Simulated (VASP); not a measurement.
# InP: transverse stress against strain

InP (zinc blende, F-43m, 24.741 Å³/atom and stress up to 0.01 GPa in the relaxed cell, cube axes along x, y and z) under an equal strain ε along x and y, with z held. LDA in VASP (plane waves, PAW), 480 eV, 10×10×10 Γ-centred mesh, Gaussian smearing 0.05 eV; ions are relaxed, or left where forces stay under 0.02 eV/Å, within the symmetry of each cell. Stress is positive for a compressed cell.

Here s stands for strain and y for stress zz.

```
strain (%)  stress zz (GPa)
----------  ---------------
-3.00                     ?
-1.50                  1.86
-1.00                  1.20
-0.50                  0.58
0.00                   0.00
0.50                  -0.55
1.00                  -1.07
1.50                  -1.56
```

### Question
Fit y against s with a straight line, and predict the withheld value at s = -3.00.

### Answer
Means: s 0, y 0.066. About the means, the sum of products is -7.9650 and the sum of squares of s is 7.0000; the slope is their ratio. Least squares gives y = 0.066 - 1.1379·s. Residuals (row less fit): 0.087, -0.004, -0.055, -0.066, -0.047, 0.002, 0.081; standard error 0.069 (degrees of freedom: 5). The slope gives the elastic constant 2C12 = 114 ± 3 GPa (± standard error of the fit, which holds the terms cut off). At the withheld row, y = 0.066 - 1.1379 × (-3.0) = 3.480 GPa. The calculation gives 4.06 GPa, 0.580 GPa above the prediction (10.3 % of the range of y in the table). The row lies outside the fitted rows, so this is an extrapolation. From the scatter of the fitted rows alone, a prediction at this place has a standard error of 0.107 GPa, so the miss is 5.4 times that.

A polynomial of degree 2 through the 12 other runs of the series gives 4.02 there, so most of the miss is curvature that the fit leaves out. Rows are the converged runs of the series near zero and its far end, less any whose ions stayed unrelaxed beside relaxed ones; series whose fitted rows scatter by over a few per cent of the range, as at a crossing or softening among them, aren't shown in this form. Most that stay on the fit to the last digits aren't either.
